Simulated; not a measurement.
Rutile ZnF2 was calculated with PBEsol-D3(BJ) (PAW).

Numerical settings: plane-wave cutoff 520 eV, 8×8×12 k mesh (along the axes of the cell as run), Fermi–Dirac smearing 0.01 eV, scalar-relativistic PAW data made under PBE.

Cell (relaxed at this level):

```
ZnF2
1.0
    4.69178     0.00000     0.00000
    0.00000     4.69178     0.00000
    0.00000     0.00000     3.11998
Zn F
2 4
Direct
  0.00000   0.00000   0.00000
  0.50000   0.50000   0.50000
  0.30347   0.30347   0.00000
  0.80347   0.19653   0.50000
  0.19653   0.80347   0.50000
  0.69653   0.69653   0.00000
```

**Question.** Give the computed bulk modulus, band gap and pressure derivative B′ of the bulk modulus.

**Answer.** 
bulk modulus: 113 GPa
band gap: 3.46 eV (direct)
pressure derivative B′ of the bulk modulus: 5.5

Measured, for comparison: band gap 7.5 ± 0.5 eV (temperature not stated, midpoint of the printed range; as tabulated in Kurzydłowski et al. (2020), arXiv:1912.01850). Computed (rounded) less measured: band gap not scored (a reference that its source doubts or gives as a wide range).

Note: the bulk modulus comes from volumes at which shape and atoms were relaxed.

The computed numbers hold no vibrational or temperature effects.

Computing time: around 7 core-minutes (rough).

The program is an electronic-structure code.
